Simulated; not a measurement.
# Response to strain in MgO

The reference is MgO in the rock salt structure (space group Fm-3m, No. 225; a = 4.254 Å). Axes: x, y, z lie along the cube axes.

Strains are applied to the cell and any free atomic positions relax; under biaxial strain the out-of-plane vector relaxes too.

Level of theory: PBE (PAW, without spin-orbit coupling).

Notes on the quantities. pressure: mean of the normal stresses, compression positive.

| variant | out-of-plane strain | electron mass | pressure |
|---|---|---|---|
| base | – | 0.34 mₑ (at Γ) | 0.01 GPa |
| biaxial strain −3.00 %, plane normal [001], relaxed out of plane | +2.22 % | 0.32 mₑ out of plane, 0.36 mₑ in plane (at Γ) | 7.21 GPa |
| biaxial strain −2.50 %, plane normal [001], relaxed out of plane | +1.82 % | 0.33 mₑ out of plane, 0.36 mₑ in plane (at Γ) | 5.81 GPa |
| biaxial strain −2.00 %, plane normal [001], relaxed out of plane | +1.43 % | 0.33 mₑ out of plane, 0.35 mₑ in plane (at Γ) | 4.50 GPa |
| biaxial strain −1.50 %, plane normal [001], relaxed out of plane | +1.06 % | 0.33 mₑ out of plane, 0.35 mₑ in plane (at Γ) | 3.27 GPa |
| biaxial strain −1.00 %, plane normal [001], relaxed out of plane | ? | 0.34 mₑ (at Γ) | ? |
| biaxial strain −0.50 %, plane normal [001], relaxed out of plane | +0.34 % | 0.34 mₑ (at Γ) | 1.02 GPa |
| biaxial strain +2.00 %, plane normal [001], relaxed out of plane | -1.27 % | 0.34 mₑ out of plane, 0.32 mₑ in plane (at Γ) | -3.47 GPa |
| biaxial strain +2.50 %, plane normal [001], relaxed out of plane | -1.56 % | 0.34 mₑ out of plane, 0.32 mₑ in plane (at Γ) | -4.21 GPa |
| biaxial strain +3.00 %, plane normal [001], relaxed out of plane | -1.85 % | 0.34 mₑ out of plane, 0.31 mₑ in plane (at Γ) | -4.89 GPa |

Q: Some entries are withheld; estimate them.

A: 
- biaxial strain −1.00 %, plane normal [001], relaxed out of plane, out-of-plane strain: +0.70 %
- biaxial strain −1.00 %, plane normal [001], relaxed out of plane, pressure: 2.11 GPa

The levels and masses belong to the bands next to the band gap. Masses are band curvatures over ±0.01 Å⁻¹ around the edge. Whether these cells are dynamically stable was not tested.
